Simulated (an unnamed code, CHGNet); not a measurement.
## SiC (wurtzite, 2H), prismatic {10-10} plane, cut in the gap of 0.89 Å between CSi and CSi layers, slip along 1/3<11-20>

One fault in a tilted periodic cell of 12 layers (16.066 Å high, held); atoms relax along the normal alone, which with the held height raises the peaks somewhat. Slip vector 3.092 Å long. Levels: PBE (unnamed code, plane waves, PAW) and the machine-learned potential CHGNet 0.3.0.

Spin-orbit coupling is left out.

```
fraction of slip  CHGNet γ (mJ/m²)  PBE γ (mJ/m²)
----------------  ----------------  -------------
0.000                            0              0
0.083                          610              ?
0.167                         2180           2610
0.250                         3490           3890
0.333                         3940           4480
0.417                         4080           4690
0.500                         4140              ?
0.583                         4080           4690
0.667                         3940           4470
0.750                         3490           3890
0.833                         2180           2610
0.917                          610              ?
```

Question: What belongs in the gaps?

Answer: 
- 0.083, PBE γ (mJ/m²): 923
- 0.500, PBE γ (mJ/m²): 4750
- 0.917, PBE γ (mJ/m²): 923

At the PBE peak CHGNet gives 87 % of the PBE energy.
